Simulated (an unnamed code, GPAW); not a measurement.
An unnamed-code input for a self-consistent single point of CrCo3 (Pm-3m, 4 atoms in the cell) (DFT, LDA (PW92), plane waves, PAW files made with PBE):

Unnamed-code input:
```yaml
crystal:
  lattice:
    - [3.493242, 0.000000, 0.000000]
    - [0.000000, 3.493242, 0.000000]
    - [0.000000, 0.000000, 3.493242]
  atoms:
    - { symbol: Cr, position: [0.000000, 0.000000, 0.000000], spin: 3.0 }
    - { symbol: Co, position: [0.500000, 0.500000, 0.000000], spin: 3.0 }
    - { symbol: Co, position: [0.000000, 0.500000, 0.500000], spin: 3.0 }
    - { symbol: Co, position: [0.500000, 0.000000, 0.500000], spin: 3.0 }
kpoints:
  mp_grid: { grid: [9, 9, 9] }
hamiltonian:
  xc: lda
  pseudopotentials: { paw: { folder: ./paw }, kind: paw }
magnetization:
  spin_polarized: true
scf:
  occupations: { method: gaussian, width: 0.1 }
output:
  forces: true
  eigenvalues: true
  stress: true
```

Q: Translate this input to GPAW.

A: This is the input that was run; spellings and numerical settings could be chosen otherwise.

```python
from ase import Atoms
from ase.units import GPa
from gpaw import GPAW, PW

atoms = Atoms(['Cr', 'Co', 'Co', 'Co'],
              cell=[[3.493242, 0.000000, 0.000000],
                    [0.000000, 3.493242, 0.000000],
                    [0.000000, 0.000000, 3.493242]],
              positions=[[0.000000, 0.000000, 0.000000],
                         [1.746621, 1.746621, 0.000000],
                         [0.000000, 1.746621, 1.746621],
                         [1.746621, 0.000000, 1.746621]],
              pbc=True)

atoms.set_initial_magnetic_moments([3.0, 3.0, 3.0, 3.0])

calc = GPAW(spinpol=True,
            mode=PW(800),
            xc='LDA',
            kpts=(9, 9, 9),
            occupations={'name': 'methfessel-paxton', 'width': 0.1, 'order': 0},
            nbands=-10,
            convergence={'density': 1e-05},
            symmetry={'symmorphic': False, 'tolerance': 0.0005},
            maxiter=120)

atoms.calc = calc

energy = atoms.get_potential_energy()
print('Energy (eV):', round(energy, 6))
forces = atoms.get_forces()
print('Forces (eV/Ang):')
print(forces.round(5))
stress = atoms.get_stress()
print('Stress (GPa, Voigt):', (stress / GPa).round(4))
```

Basis, cutoffs, solver keys and any potentials are the target program's own. This input uses DFT LDA (Perdew-Wang 92), plane waves, GPAW PAW datasets LDA (gpaw-data 1.0.1). LDA parametrisations can differ slightly between programs. Both were run: pressure -18.16 GPa in the unnamed code and -16.55 in GPAW; size of the net moment 0.13 μB/atom in the unnamed code and 0.13 in GPAW. From the parallel start, both ended ferrimagnetic, with the moment on Cr opposite to those on Co, so the net moment is much smaller than the site moments. The unnamed code's pressure is the one without its finite-basis correction.

On GPAW: the starting cell comes from a database of computed structures (which also holds hypothetical and non-ambient phases and stackings), without a prior relaxation at this level. Its lattice was rescaled by a random factor within 2.5 % of one. The magnetic order is the one reached from the typed start; others were not searched systematically. With a pressure of about -17 GPa the cell is away from its equilibrium volume at this level.

On the unnamed code: the starting cell comes from a database of computed structures (which also holds hypothetical and non-ambient phases and stackings), without a prior relaxation at this level. Its lattice was rescaled by a random factor within 2.5 % of one. The magnetic order is the one reached from the typed start; others were not searched systematically. The program warned that a starting moment was not kept. With a pressure of about -18 GPa the cell is away from its equilibrium volume at this level.
